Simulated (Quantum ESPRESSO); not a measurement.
Output of a Quantum ESPRESSO run (abridged):

```
     G-vector sticks info
     --------------------
     sticks:   dense  smooth     PW     G-vecs:    dense   smooth      PW
     Sum        1233     621    193                26075     9213    1677

     bravais-lattice index     =            7
     lattice parameter (alat)  =       6.0357  a.u.
     unit-cell volume          =     268.8534 (a.u.)^3
     number of atoms/cell      =            3
     number of atomic types    =            2
     number of electrons       =        22.00
     number of Kohn-Sham states=           15
     kinetic-energy cutoff     =      40.0000  Ry
     charge density cutoff     =     320.0000  Ry
     scf convergence threshold =      1.0E-11
     mixing beta               =       0.7000
     number of iterations used =            8  plain     mixing
     Exchange-correlation= SLA  PW   PBE  PBE
                           (   1   4   3   4   0   0   0)

     crystal axes: (cart. coord. in units of alat)
               a(1) = (   0.500000  -0.500000   1.222741 )
               a(2) = (   0.500000   0.500000   1.222741 )
               a(3) = (  -0.500000  -0.500000   1.222741 )

     reciprocal axes: (cart. coord. in units 2 pi/alat)
               b(1) = (  1.000000 -1.000000  0.000000 )
               b(2) = (  0.000000  1.000000  0.408917 )
               b(3) = ( -1.000000  0.000000  0.408917 )

     ./si_pbe_v1.uspp.F.UPF
     Pseudo is Ultrasoft + core correction, Zval =  4.0
     Using radial grid of  899 points,  6 beta functions with:
     Q(r) pseudized with  8 coefficients,  rinner =    0.900   0.900   0.900
                                                       0.900   0.900

     ./mo_pbe_v1.uspp.F.UPF
     Pseudo is Ultrasoft + core correction, Zval = 14.0
     Using radial grid of  889 points,  6 beta functions with:
     Q(r) pseudized with  6 coefficients,  rinner =    1.000   1.000   1.000
                                                       1.000   1.000

     atomic species   valence    mass     pseudopotential
     Si                4.00    28.08500     Si( 1.00)
     Mo               14.00    95.95000     Mo( 1.00)

      8 Sym. Ops. (no inversion) found

   Cartesian axes

     site n.     atom                  positions (alat units)
         1        Si     tau(   1) = (   0.0000000   0.0000000   1.6418996  )
         2        Si     tau(   2) = (   0.0000000   0.0000000   0.8192368  )
         3        Mo     tau(   3) = (   0.0000000   0.0000000   0.0000000  )

     number of k points=    40  Gaussian smearing, width (Ry)=  0.0073
                       cart. coord. in units 2pi/alat
        k(    1) = (   0.0000000   0.0000000   0.0000000), wk =   0.0058309
        k(    2) = (  -0.1428571   0.0000000   0.0584167), wk =   0.0466472
        k(    3) = (  -0.2857143   0.0000000   0.1168335), wk =   0.0466472
   [... 37 lines left out ...]

     Dense  grid:    26075 G-vectors     FFT dimensions: (  50,  50,  50)

     Smooth grid:     9213 G-vectors     FFT dimensions: (  36,  36,  36)

     Initial potential from superposition of free atoms

     starting charge      21.9976, renormalised to      22.0000

     Self-consistent Calculation

     iteration #  1     ecut=    40.00 Ry     beta= 0.70
     Davidson diagonalization with overlap
     ethr =  1.00E-02,  avg # of iterations =  3.4

     Threshold (ethr) on eigenvalues was too large:
     Diagonalizing with lowered threshold

     Davidson diagonalization with overlap
     ethr =  2.97E-04,  avg # of iterations =  2.9

     total energy              =    -158.62208871 Ry
     estimated scf accuracy    <       0.06061719 Ry

     iteration #  2     ecut=    40.00 Ry     beta= 0.70
     Davidson diagonalization with overlap
     ethr =  2.76E-04,  avg # of iterations =  2.5

     total energy              =    -158.61729515 Ry
     estimated scf accuracy    <       0.08763163 Ry

     iteration #  3     ecut=    40.00 Ry     beta= 0.70
     Davidson diagonalization with overlap
     ethr =  2.76E-04,  avg # of iterations =  2.6

     total energy              =    -158.63812433 Ry
     estimated scf accuracy    <       0.00667953 Ry

   [... 6 blocks of this kind left out ...]

     iteration # 10     ecut=    40.00 Ry     beta= 0.70
     Davidson diagonalization with overlap
     ethr =  2.01E-12,  avg # of iterations =  4.6

     total energy              =    -158.63914732 Ry
     estimated scf accuracy    <          1.7E-11 Ry

     iteration # 11     ecut=    40.00 Ry     beta= 0.70
     Davidson diagonalization with overlap
     ethr =  1.00E-13,  avg # of iterations =  3.2

     End of self-consistent calculation

          k = 0.0000 0.0000 0.0000 (  1147 PWs)   bands (ev):

   -44.4940 -18.6651 -18.5508 -18.5508   2.6973   9.8929  12.8516  13.2236
    13.5189  13.5189  16.6756  19.2822  19.3120  19.9492  19.9492

          k =-0.1429 0.0000 0.0584 (  1148 PWs)   bands (ev):

   -44.4904 -18.6615 -18.6006 -18.5462   3.0661   9.8844  11.8250  13.2157
    13.7629  13.9604  15.8140  18.3796  18.7863  20.0672  20.5178

   [... 38 blocks of this kind left out ...]

     the Fermi energy is    16.2211 ev

!    total energy              =    -158.63914732 Ry
     estimated scf accuracy    <          7.6E-12 Ry
     smearing contrib. (-TS)   =      -0.00011554 Ry
     internal energy E=F+TS    =    -158.63903178 Ry

     The total energy is F=E-TS. E is the sum of the following terms:
     one-electron contribution =     -34.00739028 Ry
     hartree contribution      =      29.73000606 Ry
     xc contribution           =     -28.36635593 Ry
     ewald contribution        =    -125.99529163 Ry

     convergence has been achieved in  11 iterations

     Forces acting on atoms (cartesian axes, Ry/au):

     atom    1 type  1   force =     0.00000000   -0.00000000   -0.02509850
     atom    2 type  1   force =    -0.00000000    0.00000000    0.01157133
     atom    3 type  2   force =     0.00000000    0.00000000    0.01352717

     Total force =     0.030770     Total SCF correction =     0.000005

          total   stress  (Ry/bohr**3)                   (kbar)     P=       42.79
   0.00027171   0.00000000  -0.00000000           39.97        0.00       -0.00
   0.00000000   0.00027171   0.00000000            0.00       39.97        0.00
  -0.00000000   0.00000000   0.00032921           -0.00        0.00       48.43

   JOB DONE.
```

Question: Write an input that gives this output.

Answer: Other spellings and defaults could give the same log, and not every line can be read from it. The input that was run (DFT, PBE, plane waves, GBRV 1.5 ultrasoft (PBE) pseudopotentials):

```fortran
&CONTROL
    calculation = 'scf',
    prefix = 'MoSi2',
    outdir = './tmp',
    pseudo_dir = './',
    tprnfor = .true.,
    tstress = .true.,
/
&SYSTEM
    ibrav = 7,
    celldm(1) = 6.035690756,
    celldm(3) = 2.44548286604,
    nat = 3,
    ntyp = 2,
    ecutwfc = 40,
    ecutrho = 320,
    occupations = 'smearing',
    smearing = 'gaussian',
    degauss = 0.0073499,
/
&ELECTRONS
    conv_thr = 1.0e-11,
    mixing_beta = 0.7,
/
ATOMIC_SPECIES
Si    28.0850  si_pbe_v1.uspp.F.UPF
Mo    95.9500  mo_pbe_v1.uspp.F.UPF
ATOMIC_POSITIONS {crystal}
Si    0.000000000    0.671401000    0.671401000
Si    0.000000000    0.335000000    0.335000000
Mo    0.000000000    0.000000000    0.000000000
K_POINTS {automatic}
7 7 7  0 0 0
```

The starting cell has typed, rounded lattice constants, without a prior relaxation at this level. Its lattice was rescaled by up to half a per cent. One atom was moved a little off its site on purpose. Spin polarisation is off. With a pressure of about 4 GPa the cell is away from its equilibrium volume at this level.
